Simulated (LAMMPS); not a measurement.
Si (diamond structure) at 2360 K and zero pressure, started from the melt, with several potentials, in cells of their own sizes.

Interatomic potentials used:
- MEAM AlSiMgCuFe.meam: classical MD, pair style meam, file AlSiMgCuFe.meam (LAMMPS); Jelinek, Groh, Horstemeyer, Houze, Kim, Wagner, Moitra and Baskes, Phys Rev B, 85, 245102 (2012)
- MEAM Si_1.meam.spline: classical MD, pair style meam/spline, file Si_1.meam.spline (LAMMPS); Lenosky, Sadigh, Alonso, Bulatov, de la Rubia, Kim, Voter and Kress, Modell Simul Mater Sci Eng, 8, 825 (2000)
- MEAM Si_2.meam.spline: classical MD, pair style meam/spline, file Si_2.meam.spline (LAMMPS); Du, Lenosky, Hennig, Goedecker, Wilkins, Phys Stat Sol, 248, 2050 (2011)
- MEAM library.meam-Si: classical MD, pair style meam, file library.meam (library.meam-Si) (LAMMPS); Baskes, Phys Rev B, 46, 2727-2742 (1992)
- SNAP Si_Zuo_JPCA2020.snap: MD with a machine-learned potential, pair style snap, file Si_Zuo_JPCA2020.snap (LAMMPS); Y. Zuo, C. Chen, X, Li, Z. Deng, Y. Chen, J. Behler, G. Csányi, A. V. Shapeev, A. P. Thompson, M. A. Wood, S. P. Ong, "Performance and Cost Assessment of Machine Learning Interatomic Potentials" J. Phys. Chem. A 124, 4, 731-745 (2020)
- Si.edip: classical MD, pair style edip, file Si.edip (LAMMPS); Justo, Bazant, Kaxiras, Bulatov and Yip, Phys Rev B, 58, 2539 (1998)
- Si.sw: classical MD, pair style sw, file Si.sw (LAMMPS); Stillinger and Weber,  Phys Rev B, 31, 5262, (1985)
- Si.tersoff.mod: classical MD, pair style tersoff/mod, file Si.tersoff.mod (LAMMPS); Kumagai, Izumi, Hara and Sakai, Comp Mat Sci, 39, 457 (2007)
- Si.tersoff.modc: classical MD, pair style tersoff/mod/c, file Si.tersoff.modc (LAMMPS)
- SiCGe.tersoff-Si(D)-Ge: classical MD, pair style tersoff, file SiCGe.tersoff (SiCGe.tersoff-Si(D)-Ge) (LAMMPS); Tersoff, Phys Rev B, 39, 5566 (1989)
- SiC_1994.tersoff: classical MD, pair style tersoff, file SiC_1994.tersoff (LAMMPS); Tersoff, Phys Rev B, 49, 16349 (1994)
- SiC_Erhart-Albe.tersoff: classical MD, pair style tersoff, file SiC_Erhart-Albe.tersoff (LAMMPS); Erhart and Albe, Phys Rev B, 71, 035211 (2005)

| potential | state | volume | first peak of g(r) | coordination number | self-diffusion coefficient of Si (not corrected for cell size) | viscosity | mean frequency of the atoms' velocity spectrum (diffusive part included) | rough cost (ms per atom and simulated ps) |
|---|---|---|---|---|---|---|---|---|
| Si.edip | liquid | 21.39 ± 0.02 Å³/atom | 2.46 Å, height 3.2 | 4.61 (counted to 2.90 Å) | (1.53 ± 0.07) × 10^-4 cm²/s | - | 8.4 THz | 0.3 to 1 |
| MEAM AlSiMgCuFe.meam | liquid | 22.02 ± 0.01 Å³/atom | 2.66 Å, height 2.5 | 7.10 (counted to 3.38 Å) | (1.98 ± 0.06) × 10^-4 cm²/s | - | 7.9 THz | 3 to 10 |
| MEAM Si_1.meam.spline | liquid | 15.881 ± 0.007 Å³/atom | 2.39 Å, height 2.3 | 7.97 (counted to 3.18 Å) | (2.28 ± 0.09) × 10^-4 cm²/s | - | 6.8 THz | 3 to 10 |
| MEAM Si_2.meam.spline | liquid | 18.35 ± 0.07 Å³/atom | 2.40 Å, height 2.1 | 6.23 (counted to 3.10 Å) | (2.49 ± 0.06) × 10^-4 cm²/s | 0.62 ± 0.06 mPa s | 6.1 THz | 10 to 30 |
| MEAM library.meam-Si | liquid | 21.10 ± 0.02 Å³/atom | 2.64 Å, height 2.3 | 7.13 (counted to 3.34 Å) | (8.8 ± 0.3) × 10^-5 cm²/s | - | 9.4 THz | 1 to 3 |
| SNAP Si_Zuo_JPCA2020.snap | liquid | 20.03 ± 0.03 Å³/atom | 2.39 Å, height 2.0 | 6.59 (counted to 3.26 Å) | (3.85 ± 0.02) × 10^-4 cm²/s | - | 5.0 THz | 300 to 1000 |
| Si.sw | liquid | 19.24 ± 0.01 Å³/atom | 2.54 Å, height 2.0 | 8.5 (counted to 3.46 Å) | (1.60 ± 0.02) × 10^-4 cm²/s | 1.09 ± 0.06 mPa s | 8.2 THz | 1 to 3 |
| Si.tersoff.mod | liquid | 18.37 ± 0.01 Å³/atom | 2.43 Å, height 2.3 | 6.06 (counted to 3.06 Å) | (1.85 ± 0.03) × 10^-4 cm²/s | - | 7.6 THz | 3 to 10 |
| Si.tersoff.modc | liquid | 19.713 ± 0.010 Å³/atom | 2.39 Å, height 2.8 | 4.55 (counted to 2.90 Å) | (6.9 ± 0.2) × 10^-5 cm²/s | 2.5 ± 0.3 mPa s | 9.3 THz | 3 to 10 |
| SiCGe.tersoff-Si(D)-Ge | liquid | 20.52 ± 0.01 Å³/atom | 2.41 Å, height 2.8 | 4.35 (counted to 2.90 Å) | (1.21 ± 0.02) × 10^-5 cm²/s | 12 ± 1 mPa s | 10.5 THz | 3 to 10 |
| SiC_1994.tersoff | liquid | 20.50 ± 0.02 Å³/atom | 2.41 Å, height 2.8 | 4.35 (counted to 2.90 Å) | (1.34 ± 0.02) × 10^-5 cm²/s | 12 ± 2 mPa s | 10.4 THz | 1 to 3 |
| SiC_Erhart-Albe.tersoff | liquid | 20.29 ± 0.03 Å³/atom | 2.43 Å, height 2.9 | 4.47 (counted to 2.90 Å) | (3.5 ± 0.1) × 10^-5 cm²/s | 6.0 ± 0.6 mPa s | 10.1 THz | 1 to 3 |

Costs are rough: whole-run CPU time with set-up and analysis, from shared machines, in bands a factor of about three wide.

Caution (rows MEAM Si_1.meam.spline; MEAM Si_2.meam.spline; MEAM library.meam-Si; SNAP Si_Zuo_JPCA2020.snap; Si.sw; SiCGe.tersoff-Si(D)-Ge; SiC_1994.tersoff): a run this short can hold a crystal over, or a liquid under, the potential's own melting point, which these runs don't give.

Caution: the potential MEAM library.meam-Si is a first-neighbour MEAM set with a 4 Å cutoff, used here without a parameter file and away from the static properties it was fitted to.

Caution (row SiC_1994.tersoff): enthalpy drifts during the constant-pressure average: a transition or slow ageing; fluctuation values are void.

Caution (row SiC_Erhart-Albe.tersoff): this liquid lies under the melting point of about 2580 K that SiC_Erhart-Albe.tersoff gives, so it is undercooled.

States go by the mean squared displacement: a species diffuses where it passes 1.5 Å², still rises and gives D over 1e-6 cm²/s; a crystal has left its structure where atoms lie 0.35 Å off their sites on average or a cubic box changes its shape by 3 %, or the axial ratios of another lie 8 % off the starting cell's, which the potential's own relaxation can also do.

Errors of D are the spread over four groups of atoms in one short run; a floor of about 5 %, a picked value, is safer.

The ± values are statistical; the model's systematic error is not in them.
